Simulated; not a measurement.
Start of a relaxation of GaN-ML on WS2 (WS2 trigonal-prismatic (1H); facing N atop S, held by symmetry; GaN-ML a predicted or substrate-bound sheet, here free; layers strained to one cell):

```
CELL_PARAMETERS angstrom
      3.15936     0.00000     0.00000
     -1.57968     2.73608     0.00000
      0.00000     0.00000    24.49000
ATOMIC_POSITIONS crystal
  S  0.66667 0.33333 0.36750
  W  0.33333 0.66667 0.43160
  S  0.66667 0.33333 0.49571
  Ga 0.33333 0.66667 0.63250
  N  0.66667 0.33333 0.63250
```

Method: PBE+D3(BJ) (plane waves to 420 eV, PAW). No spin–orbit coupling. Its k-point mesh 12×12×1, Fermi–Dirac width 0.01 eV. A dipole correction is on.

Held fixed: the whole cell; free forces relaxed under 0.012 eV/Å.

What does it relax into, and how much energy is released?

The energy falls by 0.008 eV, and the end has space group P3m1, which the start had and the run cannot lower; the largest move of an atom within the cell is 0.111 Å (N5).

```
CELL_PARAMETERS angstrom
      3.15936     0.00000     0.00000
     -1.57968     2.73608     0.00000
      0.00000     0.00000    24.49000
ATOMIC_POSITIONS crystal
  S  0.66667 0.33333 0.36448
  W  0.33333 0.66667 0.42881
  S  0.66667 0.33333 0.49312
  Ga 0.33333 0.66667 0.63637
  N  0.66667 0.33333 0.63704
```
